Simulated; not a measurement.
Worked example: self-consistent single point of Ni (Fm-3m, 1 atom in the cell) in the unnamed code.

Level of theory: LDA (PW92), PAW files made with PBE (plane waves; the unnamed code).

```
CELL_PARAMETERS angstrom
      0.00000     1.73712     1.73712
      1.73712     0.00000     1.73712
      1.73712     1.73712     0.00000
ATOMIC_POSITIONS crystal
  Ni 0.00000 0.00000 0.00000
```
Moments meant for the start (each program seeds them in its own way; μB, in the order of the atoms Ni): 1.0.

Reference input (self-consistent single point, DFT, PBE, plane waves, PAW files): basis.ecutwfc = 420 eV; kpoints.mp_grid.grid = 11 11 11; hamiltonian.xc = pbe; hamiltonian.pseudopotentials = {kind: paw} (an earlier, softer set of the program's PAW files); magnetization.spin_polarized = true; scf.occupations.method = fermi_dirac; scf.occupations.width = 0.1 eV. This run's input differs from it in these lines:

Unnamed-code input:
```diff
@@ -13,3 +13,3 @@
 hamiltonian:
-  xc: pbe
+  xc: lda
   pseudopotentials: { paw: { folder: ./paw }, kind: paw }
```

Output, abridged:

```
SCF iter   1: F=—  HF=-5772.846546 eV  |F-HF|=—  |Δ(HF+E_count)|=         —  Δρ=8.30e-2 (↑8.30e-2 ↓6.24e-2)  dr2=1.16e0  dr2_m=2.56e-2  M=0.761 μB ∫|m|=0.803 μB  β_m=0.30  ethr=3.10e-3  ⟨swp⟩=3.4  Hψ=6906  notcnv=0
Mixer restart at iter 1: flushing history
all-band conjugate gradients solve this SCF's bands
preconditioner: auto → none
   [... lines left out ...]
SCF iter   9: F=—  HF=-5773.399484 eV  |F-HF|=—  |Δ(HF+E_count)|=   8.17e-7  Δρ=2.31e-5 (↑2.31e-5 ↓2.67e-6)  dr2=2.67e-8  dr2_m=1.47e-8  M=0.567 μB ∫|m|=0.629 μB  β_m=0.95  ethr=1.05e-8  ⟨swp⟩=2.2  Hψ=2186  notcnv=0  defer=5
SCF iter  10: F=-5773.399484 eV  HF=-5773.399484 eV  |F-HF|=1.05e-8  |Δ(HF+E_count)|=   3.44e-9  Δρ=9.24e-6 (↑5.28e-6 ↓9.24e-6)  dr2=1.29e-8  dr2_m=3.93e-10  M=0.567 μB ∫|m|=0.629 μB  ethr=1.48e-10  ⟨swp⟩=2.8  Hψ=5441  notcnv=0
SCF 1 converged in 10 iterations: F = -5773.399484 eV  dr2 = 1.29e-8
Magnetization: 0.5669 μB (9.2834 up, 8.7166 down)
Absolute magnetization: 0.6298 μB (∫|ρ↑−ρ↓|, with the PAW one-centre terms)
Spin contamination: 0.0035 ħ² per cell (⟨S²⟩ above its minimum at these occupations)
Per-site moments (μB) at R_I (Å): [(0.594214991706698, 1.0133716986811898)]
Free energy (F): -5773.399484 eV
Internal energy: -5773.345518 eV  (E = F + TS)
E sigma→0 (E₀):  -5773.372501 eV
Entropy (-TS):   -0.053966 eV (-53.966 meV/atom)
Fermi energy:    18.307434 eV
--- Forces (eV/Å), atoms counted from 1 ---
  atom   1  Ni    -0.00000000    -0.00000000     0.00000000
--- Stress (GPa, compression-positive) ---
       -9.873063       0.000000      -0.000000
        0.000000      -9.873063       0.000000
       -0.000000       0.000000      -9.873063
  P = ⅓ Tr σ = -9.8731 GPa (-98.731 kbar)
  The stress holds the Pulay correction. Without it, at fixed plane waves, as pw.x and ABINIT print it: P = -9.9569 GPa
```

The run converged in 10 iterations. Against the reference run the pressure goes from 8.43 to -9.87 GPa and the size of the net moment hardly changes (0.58 to 0.57 μB/atom).

The starting cell has typed, rounded lattice constants, without a prior relaxation at this level. Its lattice was rescaled by a random factor within 2.5 % of one. With one magnetic atom in the cell only a parallel order is possible. With a pressure of about -10 GPa the cell is away from its equilibrium volume at this level. The unnamed code's pressure includes its estimate of the finite-basis (Pulay) stress.
